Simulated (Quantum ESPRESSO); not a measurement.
**A short convergence ladder for ScAg (Pm-3m, 2 atoms in the cell)**

```xyz
2
Lattice="3.4108 0.0000 0.0000 0.0000 3.4108 0.0000 0.0000 0.0000 3.4108" Properties=species:S:1:pos:R:3 pbc="T T T"
Sc     1.7054     1.7054     1.7054
Ag     0.0000     0.0000     0.0000
```

Base method: LDA (PW92), PseudoDojo standard norm-conserving (LDA) pseudopotentials (plane waves; Quantum ESPRESSO 7.5).

Base settings: ecutwfc = 90 Ry; occupations = smearing; smearing = fd; degauss = 0.0073499 Ry; potentials = {Sc: Sc.upf, Ag: Ag.upf}; K_POINTS = automatic 7 7 7 0 0 0; conv_thr = 1e-10 Ry; mixing_beta = 0.7.

**Zone-centre phonons against the cutoff**

In this ladder: ph.x.tr2_ph = 1e-14; ph.x.fildyn = dyn.G; dynmat.x.fildyn = dyn.G; dynmat.x.asr = crystal.

The mesh stays at the base's, so the ladder's end is converged at best in this setting alone.

Frequencies are those of the unrelaxed cell, without the LO-TO term of polar crystals.

Only quantities that move along the ladder and can be compared are tabulated.

```tsv
ecutwfc	highest zone-centre frequency (cm⁻¹)
45 Ry	125.9
54 Ry	155.4
63 Ry	146.4
90 Ry	147.7
135 Ry	147.7
```

Coarsest ecutwfc that holds the highest zone-centre frequency within 2 cm⁻¹ of the last step, with all finer ones: 63 Ry; the step before is off by 7.7 cm⁻¹.

On the base run: the starting cell comes from a database of computed structures (which also holds hypothetical and non-ambient phases and stackings), without a prior relaxation at this level. Its lattice was rescaled by up to half a per cent. In the base run, with a pressure of about -6 GPa the cell is away from its equilibrium volume at this level.
